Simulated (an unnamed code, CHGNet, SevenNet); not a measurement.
## ReB₂ (P6₃/mmc, No. 194): properties by level of theory

| level (code) | equilibrium lattice constant a (Å) | c axis length (Å) |
|---|---|---|
| CHGNet 0.3.0 | 2.922 | 7.482 |
| CHGNet-r²SCAN | 2.911 | 7.474 |
| SevenNet-0 | 2.917 | 7.504 |
| SevenNet-l3i5 | 2.916 | 7.507 |
| LDA (unnamed code) | 2.873 | 7.416 |
| r²SCAN+rVV10 (unnamed code) | 2.897 | 7.458 |

The unnamed code's density-functional and Hartree–Fock values are scalar-relativistic unless marked +SOC, with PAW data made under PBE.

The unnamed code is a first-principles code.
